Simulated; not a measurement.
**Response to strain in GaN**

Base system: GaN in the zinc blende structure (space group F-43m, No. 216; a = 4.4981 Å).

Strains are applied to the cell and any free atomic positions relax.

Method: PBEsol (plane waves to 420 eV, PAW, no spin-orbit coupling).

Notes on the quantities. hole mass: degenerate bands, along [100]; energy relative to the base: free energy F.

```tsv
case	pressure	hole mass	electron mass	energy relative to the base	band gap
base	0.00 GPa	0.16, 0.86, 0.86 mₑ (at Γ)	0.15 mₑ (at Γ)	0 meV/atom	1.70 eV
isotropic strain −3.00 %	21.01 GPa	0.20, 0.82, 0.82 mₑ (at Γ)	0.20 mₑ (at Γ)	+60 meV/atom	2.28 eV
isotropic strain −2.50 %	16.89 GPa	0.20, 0.82, 0.82 mₑ (at Γ)	0.19 mₑ (at Γ)	+41 meV/atom	2.18 eV
isotropic strain −2.00 %	13.03 GPa	0.19, 0.83, 0.83 mₑ (at Γ)	0.18 mₑ (at Γ)	+26 meV/atom	2.09 eV
isotropic strain −0.50 %	2.93 GPa	–	0.16 mₑ (at Γ)	+1.5 meV/atom	1.80 eV
isotropic strain +0.50 %	-2.72 GPa	0.15, 0.87, 0.87 mₑ (at Γ)	0.15 mₑ (at Γ)	+1.5 meV/atom	1.61 eV
isotropic strain +1.00 %	-5.26 GPa	0.14, 0.88, 0.88 mₑ (at Γ)	0.14 mₑ (at Γ)	+5.8 meV/atom	1.51 eV
isotropic strain +1.50 %	-7.62 GPa	0.13, 0.89, 0.89 mₑ (at Γ)	0.13 mₑ (at Γ)	+13 meV/atom	1.42 eV
isotropic strain +2.00 %	-9.81 GPa	0.13, 0.90, 0.90 mₑ (at Γ)	0.12 mₑ (at Γ)	+22 meV/atom	1.33 eV
isotropic strain +2.50 %	-11.84 GPa	0.12, 0.91, 0.91 mₑ (at Γ)	0.12 mₑ (at Γ)	+35 meV/atom	1.24 eV
```

Masses are band curvatures over ±0.01 Å⁻¹ around the edge. Whether these cells are dynamically stable was not tested. This is not the structure that GaN has at room temperature and ambient pressure.

The program is a code for electronic structure.
